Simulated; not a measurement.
A run of HfS2 (−2 GPa) with PBE-D3(BJ) (PAW; 420 eV plane waves; no spin-orbit coupling).

Input:
```yaml
crystal:
  lattice:
    - [3.6244774981, 0, 0]
    - [-1.8122387491, 3.1388895888, 0]
    - [0, 0, 5.9334988104]
  atoms:
    - { symbol: Hf, position: [0, 0, 0] }
    - { symbol: S, position: [0.3333333333, 0.6666666667, 0.2448718718] }
    - { symbol: S, position: [0.6666666667, 0.3333333333, 0.7551281282] }
basis: { ecutwfc: 420, ecutrho_ratio: 4, xc_grid: 2, fft_grid_basis: typed }
kpoints: { mp_grid: { grid: [11, 11, 6] } }
hamiltonian:
  xc: pbe
  dispersion: d3bj
  pseudopotentials: { kind: paw }
scf: { occupations: { method: fermi_dirac, width: 0.05 } }
relax: { f_tol: 0.01, max_steps: 60, cell: { stress_tol: 0.02, p_target: -2.0 } }
output: { forces: true, stress: true }
checkpoint: { write: state.ck, write_every: 1000 }
```

Last progress lines:
```
SCF iter   6: F=-17530.762693 eV  HF=-17530.762693 eV  |F-HF|=2.83e-8  |Δ(HF+E_count)|=   8.50e-8  Δρ=6.18e-6  dr2=6.30e-8  ethr=7.89e-10  ⟨swp⟩=5.0  Hψ=8296  notcnv=0
SCF iter   1: F=—  HF=-17530.756469 eV  |F-HF|=—  |Δ(HF+E_count)|=         —  Δρ=7.92e-4  dr2=3.60e-3  ethr=9.50e-6  ⟨swp⟩=2.0  Hψ=13535  notcnv=0
SCF iter   2: F=—  HF=-17530.755669 eV  |F-HF|=—  |Δ(HF+E_count)|=   8.00e-4  Δρ=3.97e-4  dr2=4.15e-4  ethr=9.48e-6  ⟨swp⟩=2.0  Hψ=2436  notcnv=0
SCF iter   3: F=—  HF=-17530.755610 eV  |F-HF|=—  |Δ(HF+E_count)|=   5.93e-5  Δρ=1.67e-4  dr2=8.57e-5  ethr=1.09e-6  ⟨swp⟩=2.1  Hψ=3198  notcnv=0
SCF iter   4: F=—  HF=-17530.756119 eV  |F-HF|=—  |Δ(HF+E_count)|=   5.09e-4  Δρ=5.54e-5  dr2=7.78e-6  ethr=2.25e-7  ⟨swp⟩=2.0  Hψ=3166  notcnv=0
SCF iter   5: F=—  HF=-17530.756125 eV  |F-HF|=—  |Δ(HF+E_count)|=   5.88e-6  Δρ=1.50e-5  dr2=5.52e-7  ethr=2.05e-8  ⟨swp⟩=2.0  Hψ=3200  notcnv=0
SCF iter   6: F=—  HF=-17530.756194 eV  |F-HF|=—  |Δ(HF+E_count)|=   6.99e-5  Δρ=6.44e-6  dr2=7.01e-8  ethr=1.45e-9  ⟨swp⟩=2.0  Hψ=3474  notcnv=0
SCF iter   7: F=—  HF=-17530.756194 eV  |F-HF|=—  |Δ(HF+E_count)|=   4.09e-8  Δρ=9.59e-7  dr2=1.25e-9  ethr=1.84e-10  ⟨swp⟩=2.0  Hψ=3148  notcnv=0
SCF iter   8: F=—  HF=-17530.756194 eV  |F-HF|=—  |Δ(HF+E_count)|=   1.78e-9  Δρ=1.76e-7  dr2=3.62e-11  ethr=3.30e-12  ⟨swp⟩=2.1  Hψ=3533  notcnv=0
SCF iter   9: F=-17530.756194 eV  HF=-17530.756194 eV  |F-HF|=7.28e-12  |Δ(HF+E_count)|=  1.09e-11  Δρ=2.78e-8  dr2=1.24e-12  ethr=1.00e-12  ⟨swp⟩=7.0  Hψ=11026  notcnv=0
```

How did this run end?

Convergence was not reached. The program's message: variable-cell relaxation did not converge after 60 `relax_step` rows, as none of its last 4 fresh-basis SCF(s) at a relaxed cell met both thresholds with a finite energy. […] After 60 relaxation steps the largest force component was 0.007 eV/Å, within its threshold, but the cell had not settled: c had grown from 5.93 to 18.28 Å, and at the last fresh-basis SCF the stress was still 1.96 GPa off its target. The tension pulls the weakly bound layers apart, and separated layers can't hold it, so more steps alone wouldn't help. No energy, gap or geometry from it is taken as a result.
